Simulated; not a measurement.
# What uniaxial strain ε_xx = +3.00 % does to ZnS

Take ZnS in the wurtzite structure (space group P6_3mc, No. 186; a = 3.845 Å, c = 6.305 Å) as the base. Axes: x lies along a and z along c of the hexagonal cell.

One thing is altered: uniaxial strain ε_xx = +3.00 %, all other strain components held at zero, atoms relaxed at fixed cell.

All numbers come from an electronic-structure code, PBE, PAW, cutoff 420 eV, no spin-orbit coupling. Γ-centred 10×10×5 mesh, Fermi–Dirac width 0.05 eV.

| quantity | base | changed | shift |
|---|---|---|---|
| volume per atom | 20.18 Å³ | 20.79 Å³ | +0.61 Å³ |
| space group | P6_3mc (No. 186) | Cmc2_1 (No. 36) | – |
| shortest interatomic distance | 2.357 Å | 2.374 Å | +0.017 Å |
| energy relative to the base (free energy F) | 0 meV/atom | +6.3 meV/atom | +6.3 meV/atom |
| band gap | 2.08 eV | 1.92 eV | -0.16 eV |
| gap character | direct at Γ | direct at Γ | – |
| electron mass | 0.16 mₑ along c, 0.18 mₑ across (at Γ) | 0.16 mₑ along z, 0.17 mₑ across (at Γ) | – |
| valence-band top at Γ (three highest levels, from the VBM) | 0.00, 0.00, -0.07 eV | 0.00, -0.06, -0.11 eV | – |
| largest internal atomic displacement | – | 0.026 Å | – |
| stress (xx, yy, zz, yz, xz, xy; compression positive) | – | (-3.24, -1.42, -1.06, 0.00, 0.00, 0.00) GPa | – |

Final structure:

```xyz
4
Lattice="3.9606 0.0000 0.0000 -1.9803 3.3301 0.0000 0.0000 0.0000 6.3052" Properties=species:S:1:pos:R:3 pbc="T T T"
Zn     0.0000     2.2220    -0.0062
Zn     1.9803     1.1081     3.1464
S      0.0000     2.1950     2.3706
S      1.9803     1.1351     5.5232
```

Cost of the whole job for the changed cell (relaxation, final SCF and bands): around 70 core-seconds (rough).

Masses are band curvatures over ±0.01 Å⁻¹ around the edge. Stability against distortions was not tested. k-point labels follow each cell's own Brillouin zone.
